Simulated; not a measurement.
Electronic density of states of amorphous Ge₂₄Sb₁₂Te₃₀N₃, density 6.18 g/cm³, on a 2×2×2 Γ-centred mesh with a Gaussian width of 0.1 eV; energies count from the Fermi level. Cell and mesh are small, so fine structure isn't converged. All values below come from PBE-D3(BJ), scalar-relativistic without spin-orbit coupling, PAW (unnamed code default set, large-core Te) (plane waves to 420 eV). Sampling: a 2×2×2 Γ-centred mesh; Fermi-Dirac width 0.05 eV; collinear spin, started from a total moment of 1 μB (the moments died out). The cell holds an odd number of electrons (711 in the calculation), so without a moment the levels at the Fermi energy are partly filled.

A CHGNet melt-quench gave the starting glass, which DFT then relaxed. N atoms were pushed apart under 1.9 Å during the dynamics, to hinder bonds among them. The hot cell started wider than the set density and was brought back towards it in steps. It is the lowest in DFT energy of 3 quenches. It is a model cell: composition and starting density were chosen by hand, and all elements were melted together. The geometry includes D3(BJ) dispersion. Its density started from a set value of 5.60 and ended at 6.18 g/cm³. The quench (nominally 100 K/ps over its main leg) was far faster than any real one, so the model tends to hold more defects than a real film. Values belong to this one cell and scatter from quench to quench. Volume and shape were free in the relaxation. On a 2×2×2 Γ-centred mesh force components of up to 0.24 eV/Å stay, since the relaxation ran on one k-point at (1/4, 1/4, 1/4).

(E - EF (eV), states/(eV atom)): (-12.00, 0.33); (-11.90, 0.36); (-11.80, 0.38); (-11.70, 0.40); (-11.60, 0.45); (-11.50, 0.50); (-11.40, 0.53); (-11.30, 0.55); (-11.20, 0.56); (-11.10, 0.55); (-11.00, 0.54); (-10.90, 0.47); (-10.80, 0.34); (-10.70, 0.23); (-10.60, 0.18); (-10.50, 0.06); (-10.40, 0.03); (-10.30, 0.11); (-10.20, 0.13); (-10.10, 0.11); (-10.00, 0.16); (-9.90, 0.23); (-9.80, 0.20); (-9.70, 0.25); (-9.60, 0.26); (-9.50, 0.24); (-9.40, 0.24); (-9.30, 0.19); (-9.20, 0.21); (-9.10, 0.25); (-9.00, 0.31); (-8.90, 0.31); (-8.80, 0.30); (-8.70, 0.35); (-8.60, 0.32); (-8.50, 0.33); (-8.40, 0.34); (-8.30, 0.37); (-8.20, 0.36); (-8.10, 0.32); (-8.00, 0.33); (-7.90, 0.32); (-7.80, 0.31); (-7.70, 0.27); (-7.60, 0.33); (-7.50, 0.33); (-7.40, 0.33); (-7.30, 0.28); (-7.20, 0.19); (-7.10, 0.17); (-7.00, 0.23); (-6.90, 0.22); (-6.80, 0.19); (-6.70, 0.17); (-6.60, 0.14); (-6.50, 0.11); (-6.40, 0.11); (-6.30, 0.15); (-6.20, 0.16); (-6.10, 0.10); (-6.00, 0.06); (-5.90, 0.02); (-5.80, 0.00); (-5.70, 0.00); (-5.60, 0.00); (-5.50, 0.00); (-5.40, 0.01); (-5.30, 0.06); (-5.20, 0.23); (-5.10, 0.38); (-5.00, 0.44); (-4.90, 0.50); (-4.80, 0.50); (-4.70, 0.47); (-4.60, 0.50); (-4.50, 0.52); (-4.40, 0.52); (-4.30, 0.53); (-4.20, 0.54); (-4.10, 0.56); (-4.00, 0.61); (-3.90, 0.61); (-3.80, 0.62); (-3.70, 0.63); (-3.60, 0.66); (-3.50, 0.66); (-3.40, 0.63); (-3.30, 0.58); (-3.20, 0.57); (-3.10, 0.64); (-3.00, 0.65); (-2.90, 0.70); (-2.80, 0.70); (-2.70, 0.66); (-2.60, 0.66); (-2.50, 0.66); (-2.40, 0.72); (-2.30, 0.72); (-2.20, 0.62); (-2.10, 0.63); (-2.00, 0.68); (-1.90, 0.73); (-1.80, 0.75); (-1.70, 0.71); (-1.60, 0.67); (-1.50, 0.67); (-1.40, 0.67); (-1.30, 0.67); (-1.20, 0.64); (-1.10, 0.63); (-1.00, 0.66); (-0.90, 0.63); (-0.80, 0.56); (-0.70, 0.55); (-0.60, 0.59); (-0.50, 0.60); (-0.40, 0.52); (-0.30, 0.46); (-0.20, 0.42); (-0.10, 0.30); (0.00, 0.17); (0.10, 0.14); (0.20, 0.18); (0.30, 0.24); (0.40, 0.30); (0.50, 0.34); (0.60, 0.40); (0.70, 0.49); (0.80, 0.48); (0.90, 0.45); (1.00, 0.49); (1.10, 0.53); (1.20, 0.56); (1.30, 0.55); (1.40, 0.50); (1.50, 0.57); (1.60, 0.66); (1.70, 0.63); (1.80, 0.61); (1.90, 0.63); (2.00, 0.67); (2.10, 0.66); (2.20, 0.65); (2.30, 0.64); (2.40, 0.60); (2.50, 0.60); (2.60, 0.65); (2.70, 0.71); (2.80, 0.69)
